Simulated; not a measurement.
Consider a 32-atom cell of Pb(S,Se,Te) started in the rock salt structure, site fractions S 0.438, Se 0.188, Te 0.375, short-range order -0.09 among the nearest mixed sites of the first mixed sublattice (0 is random, a negative value favours unlike neighbours), space group P1 at the end. Its relaxed structure:

```yaml
crystal:
  lattice:
    - [-6.42737, 6.38283, 6.38102]
    - [6.34025, -6.32011, 6.23122]
    - [6.34792, 6.24027, -6.31847]
  atoms:
    - { symbol: Pb, position: [0.98412, 0.25192, 0.74786] }
    - { symbol: Pb, position: [0.98574, 0.50107, 0.50640] }
    - { symbol: Pb, position: [0.98161, 0.76038, 0.25528] }
    - { symbol: Pb, position: [0.21976, 0.98520, 0.73147] }
    - { symbol: Pb, position: [0.98228, 0.98104, 0.98566] }
    - { symbol: Pb, position: [0.23433, 0.24495, 0.51715] }
    - { symbol: Pb, position: [0.23668, 0.50097, 0.23408] }
    - { symbol: Pb, position: [0.49989, 0.75248, 0.77146] }
    - { symbol: Pb, position: [0.23205, 0.73730, 0.98007] }
    - { symbol: Pb, position: [0.51472, 0.00798, 0.50368] }
    - { symbol: Pb, position: [0.51513, 0.27838, 0.28159] }
    - { symbol: Pb, position: [0.74907, 0.52081, 0.75456] }
    - { symbol: Pb, position: [0.49500, 0.50745, 0.98366] }
    - { symbol: Pb, position: [0.74619, 0.74342, 0.51284] }
    - { symbol: Pb, position: [0.73723, 0.01857, 0.25307] }
    - { symbol: Pb, position: [0.73333, 0.23506, 0.00750] }
    - { symbol: Te, position: [0.50691, 0.74850, 0.24896] }
    - { symbol: S, position: [0.51777, 0.99221, 0.00006] }
    - { symbol: Te, position: [0.50719, 0.24870, 0.75048] }
    - { symbol: Se, position: [0.76059, 0.49752, 0.25604] }
    - { symbol: S, position: [0.52683, 0.50819, 0.50689] }
    - { symbol: S, position: [0.75569, 0.74207, 0.98855] }
    - { symbol: Se, position: [0.75852, 0.00177, 0.74849] }
    - { symbol: Te, position: [0.00820, 0.24679, 0.24884] }
    - { symbol: S, position: [0.75393, 0.24594, 0.49135] }
    - { symbol: Se, position: [0.00772, 0.49779, 0.99006] }
    - { symbol: S, position: [0.00348, 0.74460, 0.74487] }
    - { symbol: Te, position: [0.25348, 0.99742, 0.24740] }
    - { symbol: S, position: [0.01396, 0.99831, 0.50026] }
    - { symbol: Te, position: [0.25619, 0.24989, 0.99760] }
    - { symbol: S, position: [0.26703, 0.50441, 0.75463] }
    - { symbol: Te, position: [0.25538, 0.74894, 0.49920] }
```

These are PBE (plane waves to 420 eV, PAW) values and carry that method's errors. No spin–orbit coupling; with elements this heavy it can move edges by tenths of an eV. Its k-point mesh 3×3×3, Fermi–Dirac width 0.01 eV.

Question: Work out the alloy's volume and bond lengths from the relaxed structure above, and predict its gap.

Answer: 
| Quantity | Result |
|---|---|
| volume per atom | 31.56 Å³ |
| Pb–Te bonds (within 1.22 times the sum of covalent radii) | 3.236 Å on average, from 3.142 to 3.417 (36) |
| Pb–S bonds (within 1.22 times the sum of covalent radii) | 2.904 Å on average, from 2.813 to 3.040 (21; longer Pb–S contacts in the distorted cell are left out) |
| Pb–Se bonds (within 1.22 times the sum of covalent radii) | 3.036 Å on average, from 2.951 to 3.124 (11; longer Pb–Se contacts are left out) |
| check of the structure type | not passed: over a tenth of the atoms count other neighbours than the ideal type within 1.2 times their shortest bond (scaled by covalent radii), so no mixing enthalpy is given |
| PBE gap over the mesh and listed points off it | 0.59 eV |
